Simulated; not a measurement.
# ZnCu: biaxial strain −1.25 %, plane normal [111], relaxed out of plane

Consider ZnCu in the CsCl type structure (space group Pm-3m, No. 221; a = 2.964 Å; relaxed with 0.1 eV smearing). Axes: x, y, z lie along the cube axes.

Now apply this change: biaxial strain −1.25 %, plane normal [111], relaxed out of plane (Cartesian); in-plane vectors clamped, the third vector and the atoms free.

Level of theory: PBE (plane waves to 420 eV, PAW, without spin-orbit coupling). k-mesh 19×19×19 (Γ-centred); smearing 0.1 eV (Fermi–Dirac).

The volume per atom drops by 0.24 Å³, from 13.02 Å³ to 12.78 Å³ and the space group goes from Pm-3m (No. 221) to R-3m (No. 166). The shortest interatomic distance drops by 0.050 bohr (4.851 bohr → 4.801 bohr) and the energy goes up by 3.4 meV/atom. The pressure (mean of the normal stresses, compression positive) goes from zero to 2.3 GPa and the band gap is still zero. The out-of-plane strain comes out as +0.67 % and the ratio −ε⊥/ε∥ comes out as 0.53. The mean in-plane stress (compression positive) is +3.4 GPa.

Cost of the whole job for the changed cell (relaxation, final SCF and bands): roughly 60 core-seconds.

Whether these cells are dynamically stable was not tested. The final runs are not spin-polarised.

The program is a quantum-chemistry and plane-wave code.
